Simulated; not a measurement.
## Ti3Al with two functionals, Al → Sc

Start from Ti3Al (space group P6_3/mmc, No. 194; a = 5.7556 Å, c = 4.6550 Å).

(Cell as relaxed with PBE.)

Levels (PAW): PBE (420 eV, scalar-relativistic without spin-orbit coupling); r2SCAN (500 eV, no spin-orbit coupling).

Each level relaxes its own structure.

```tsv
base	PBE	r2SCAN
volume per atom	16.69 Å³	16.56 Å³
lattice parameter a	575.6 pm	574.7 pm
band gap	zero	zero
```

Modification: every Al is replaced by Sc; the structure is relaxed again.

```csv
quantity,PBE,r2SCAN
c/a ratio,0.777,___
shortest interatomic distance,290.5 pm,___
band gap,zero,___
```

Task: What does r2SCAN give?

Result: 
- c/a ratio, r2SCAN: 0.775
- shortest interatomic distance, r2SCAN: 290.1 pm
- band gap, r2SCAN: zero

PBE's c/a ratio lies 0.002 above r2SCAN's; PBE's shortest interatomic distance lies 0.4 pm above r2SCAN's (0.1 %); the two agree on the band gap. Neither level is exact; r2SCAN is the comparison here, not a measurement.

Stability against distortions was not tested. As relaxed here, ScTi3 is a hypothetical phase, not in the database extracts checked. All final runs are without spin polarisation.
